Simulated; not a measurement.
Data:

End structure of F on the unreconstructed (110) surface of CoAl (top plane Al + Co), one in a 1x1 cell, started at the site 'hollow Al-Al-Co':

```xyz
9
Lattice="2.8520 0.0000 0.0000 0.0000 4.0333 0.0000 0.0000 0.0000 25.5000" Properties=species:S:1:pos:R:3 pbc="T T T"
Al     0.0000     2.0166     9.6283
Co     1.4260     0.0000     9.8004
Al     0.0000     0.0000    11.7416
Co     1.4260     2.0166    11.7526
Al     0.0000     2.0239    13.7194
Co     1.4260     0.0092    13.8004
Al     0.0000     0.1088    15.9515
Co     1.4260     2.1898    15.6036
F      1.4260     0.7767    17.1829
```

Set-up: 9 atoms, 6.2 Å thick at the start under the adsorbate (thin: gaps and levels are the slab's own); mesh 10x8x1; 0.1 eV smearing; dipole correction on; 4 atoms held, the rest relaxed; symmetry of the start imposed; no spin, no spin-orbit, no U, no dispersion correction.

Q: By how much does the step from the bottom vacuum level to the top one change from the clean slab's at the level PBE?

A: 0.27 eV

Q: What is the computed change of the work function (PBE)?

A: 0.28 eV

Q: Give the work function of the top face at the level PBE.

A: 5.12 eV
